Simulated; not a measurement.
The parent structure is SnSe$_{2}$ in the CdI2 type structure (space group P-3m1, No. 164; a = 3.826 Å, c = 6.231 Å; layered, stacked along the Cartesian z axis).

Calculations: r2SCAN+rVV10, without spin-orbit coupling.

For the base:

| Item | Result |
|---|---|
| Shortest interatomic distance | 2.713 Å |
| Gap character | indirect, K–Γ (71 % along) → k = (0, -1/2, 1/3) in the run's primitive reciprocal basis |
| Smallest direct gap | 1.49 eV |

One thing is altered: full substitution Se → S; the structure is relaxed again.

Tabulated Pauling electronegativity and covalent radius: Se 2.55, 1.20 Å; S 2.58, 1.05 Å.

Problem. Predict the new shortest interatomic distance, gap character and smallest direct gap.

Solution. The shortest interatomic distance shrinks by 0.142 Å, from 2.713 Å to 2.571 Å; the gap character goes from indirect, K–Γ (71 % along) → k = (0, -1/2, 1/3) in the run's primitive reciprocal basis to indirect, Γ → L–M (33 % along); the smallest direct gap rises by 0.74 eV, from 1.49 eV to 2.23 eV.

No phonon test of stability was made.
